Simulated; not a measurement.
SiC (F-43m), r2SCAN, rigid bands. Condition of this run: functional r2SCAN on the same cell. Band gap 1.71 eV, N_c = 1.45e19 cm⁻³ and N_v = 1.49e20 cm⁻³ at 300 K, conductivity masses of 0.296 mₑ (electrons) and 0.664 mₑ (holes). Take k_BT = 0.02585 eV.

**Question.** What thermal injection velocity √(2k_BT/πm) limits a ballistic channel?

**Answer.** 9.89e6 cm/s for electrons and 6.60e6 cm/s for holes, a ratio of √(m_h/m_e) = 1.50, for dilute carriers.

**Question.** Find the intrinsic carrier density and the intrinsic Fermi level.

**Answer.** n_i = √(N_c N_v) exp(−E_g/2k_BT) = 4.65e19 × exp(−33.07) = 2.0e5 cm⁻³. The level lies (k_BT/2) ln(N_v/N_c) = 30 meV from mid-gap (positive towards the conduction band). Each 0.1 eV added to the gap lowers n_i by a factor of 6.9.

**Question.** A film of it is 3 nm thick. Estimate the confinement energies in an infinite well.

**Answer.** ħ²π²/(2m t²) = 0.376 eV·nm²/(m/mₑ × t²) gives 141 meV for electrons and 62.9 meV for holes, so the gap would widen to about 1.91 eV. Finite barriers and nonparabolic bands lower this, and with several valleys or bands the heaviest mass along the normal sets the lowest level, not this average.

Rigid bands with the computed gap; masses take one relaxation time for all states. Spin-orbit coupling is left out; where it splits the top of the valence band, N_v and the p-type Seebeck coefficient come out somewhat high without it. Geometry: cell and atoms relaxed with PBEsol.
